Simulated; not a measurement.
KI: response to strain

The reference is KI in the rock salt structure (space group Fm-3m, No. 225).

```
CELL_PARAMETERS angstrom
      0.00000     3.50280     3.50280
      3.50280     0.00000     3.50280
      3.50280     3.50280     0.00000
ATOMIC_POSITIONS crystal
  K  0.00000 0.00000 0.00000
  I  0.50000 0.50000 0.50000
```

Cartesian axes are those of the cell as printed.

Strains are applied to the cell and any free atomic positions relax; under biaxial strain the out-of-plane vector relaxes too.

Computed with PBEsol, spin-orbit coupling left out.

Notes on the quantities. energy relative to the base: free energy F.

| variant | band gap | volume per atom | energy relative to the base |
|---|---|---|---|
| base | 3.87 eV | 42.98 Å³ | 0 meV/atom |
| biaxial strain −2.50 %, plane normal [111], relaxed out of plane | 3.85 eV | 42.04 Å³ | +2.7 meV/atom |
| biaxial strain −2.08 %, plane normal [111], relaxed out of plane | 3.86 eV | (withheld) | +1.9 meV/atom |
| biaxial strain −1.25 %, plane normal [111], relaxed out of plane | 3.87 eV | 42.53 Å³ | (withheld) |
| biaxial strain −0.83 %, plane normal [111], relaxed out of plane | 3.87 eV | 42.69 Å³ | +0.3 meV/atom |
| biaxial strain −0.42 %, plane normal [111], relaxed out of plane | 3.87 eV | 42.85 Å³ | +0.1 meV/atom |
| biaxial strain +0.42 %, plane normal [111], relaxed out of plane | 3.85 eV | 43.14 Å³ | +0.1 meV/atom |
| biaxial strain +0.83 %, plane normal [111], relaxed out of plane | 3.83 eV | 43.28 Å³ | +0.3 meV/atom |
| biaxial strain +1.67 %, plane normal [111], relaxed out of plane | (withheld) | 43.56 Å³ | +1.1 meV/atom |
| biaxial strain +2.08 %, plane normal [111], relaxed out of plane | 3.75 eV | 43.68 Å³ | +1.6 meV/atom |

Question: What belongs in the blanks?

Answer: 
- biaxial strain −2.08 %, plane normal [111], relaxed out of plane, volume per atom: 42.21 Å³
- biaxial strain −1.25 %, plane normal [111], relaxed out of plane, energy relative to the base: +0.7 meV/atom
- biaxial strain +1.67 %, plane normal [111], relaxed out of plane, band gap: 3.78 eV

With I present, leaving out spin-orbit coupling can change the band edges. Whether these cells are dynamically stable was not tested.
